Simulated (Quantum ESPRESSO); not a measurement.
**Refining one setting for MoSe2 (P6_3/mmc, 6 atoms in the cell)**

```
MoSe2
1.0
    3.31972     0.00000     0.00000
   -1.65986     2.87496     0.00000
    0.00000     0.00000    13.87046
Mo Se
2 4
Direct
  0.00000   0.00000   0.25000
  0.00000   0.00000   0.75000
  0.33333   0.66667   0.36895
  0.66667   0.33333   0.63105
  0.66667   0.33333   0.86895
  0.33333   0.66667   0.13105
```

Method of the run: PBE, PSlibrary ultrasoft (PBE) pseudopotentials (plane waves; Quantum ESPRESSO).

The starting cell comes from a database of computed structures (which also holds hypothetical and non-ambient phases and stackings), without a prior relaxation at this level. Its Mo atoms sit directly above each other in neighbouring layers, unlike in the common 2H stacking of MoSe2. Its lattice was rescaled by a random factor within 2.5 % of one. Spin polarisation is off.

Held fixed: ecutwfc = 55 Ry; ecutrho = 330 Ry; occupations = fixed; potentials = {Mo: Mo.pbe-spn-rrkjus_psl.1.0.0.UPF, Se: Se.pbe-n-rrkjus_psl.1.0.0.UPF}; nbnd = 32; conv_thr = 1e-10 Ry; mixing_beta = 0.7.

The k-point mesh was refined from run 1 to run 14, and the table gives the number of irreducible k-points; energies are per atom, relative to the last run.

| run | ΔF (meV/atom) | pressure (GPa) | largest force (eV/Å) | k-points | iterations |
|---|---|---|---|---|---|
| 1 | 2969.3 | 17.17 | 2.749 | 1 | 15 |
| 2 | 292.7 | 3.81 | 0.615 | 2 | 10 |
| 3 | -14.8 | 1.58 | 0.144 | 3 | 12 |
| 4 | -15.9 | 1.67 | 0.317 | 4 | 10 |
| 5 | 1.97 | 1.91 | 0.334 | 8 | 11 |
| 6 | 0.33 | 1.90 | 0.337 | 10 | 10 |
| 7 | 0.21 | 1.87 | 0.339 | 14 | 11 |
| 8 | 0.08 | 1.87 | 0.334 | 20 | 10 |
| 9 | 0.04 | 1.87 | 0.334 | 24 | 10 |
| 10 | 0.00 | 1.87 | 0.334 | 32 | 10 |
| 11 | 0.00 | 1.87 | 0.334 | 42 | 10 |
| 12 | 0.00 | 1.87 | 0.334 | 81 | 10 |
| 13 | 0.00 | 1.87 | 0.334 | 111 | 10 |
| 14 | 0.00 | 1.87 | 0.334 | 156 | 10 |

The meshes (K_POINTS), in the order of the runs, are automatic 1 1 1 0 0 0, automatic 2 2 1 0 0 0, automatic 3 3 1 0 0 0, automatic 4 4 1 0 0 0, automatic 7 7 1 0 0 0, automatic 5 5 2 0 0 0, automatic 6 6 2 0 0 0, automatic 8 8 2 0 0 0, automatic 9 9 2 0 0 0, automatic 11 11 3 0 0 0, automatic 13 13 3 0 0 0, automatic 15 15 4 0 0 0, automatic 18 18 4 0 0 0, automatic 22 22 5 0 0 0.
